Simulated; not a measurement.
Seebeck coefficient (μV/K, mean over directions) of n-type HfSiO₄ (I4_1/amd) against carrier density, PBEsol, rigid bands. Computed gap 5.37 eV; densities at which minority carriers matter at this gap, or further valleys turn the trend, are left out. Conductivity mass 2.2 mₑ (harmonic mean over directions), N_c = 9.0e20 cm⁻³ at 300 K.

```json
[
 {"electron density": "1e16 cm⁻³", "300 K": "-1160", "500 K": "-1201"},
 {"electron density": "1e17 cm⁻³", "300 K": "___", "500 K": "-1003"},
 {"electron density": "1e18 cm⁻³", "300 K": "-763", "500 K": "-804"},
 {"electron density": "3e18 cm⁻³", "300 K": "-669", "500 K": "-710"},
 {"electron density": "1e19 cm⁻³", "300 K": "-565", "500 K": "___"},
 {"electron density": "3e19 cm⁻³", "300 K": "-470", "500 K": "-511"},
 {"electron density": "1e20 cm⁻³", "300 K": "-366", "500 K": "-408"},
 {"electron density": "3e20 cm⁻³", "300 K": "-271", "500 K": "___"},
 {"electron density": "1e21 cm⁻³", "300 K": "-167", "500 K": "-209"}
]
```

Question: What belongs in the gaps?

Answer: 
- 1e17 cm⁻³, 300 K: -962
- 1e19 cm⁻³, 500 K: -606
- 3e20 cm⁻³, 500 K: -313

Rigid bands with a gap fixed in temperature, one relaxation time for all states, no polarons or phonon drag, and whether or not such doping can be reached. Spin-orbit coupling is left out; with 5d elements it also splits d-like band edges.

Formula and space group known from diffraction (Crystallography Open Database), not checked to be the room-temperature form: HfSiO4 (I4_1/amd).
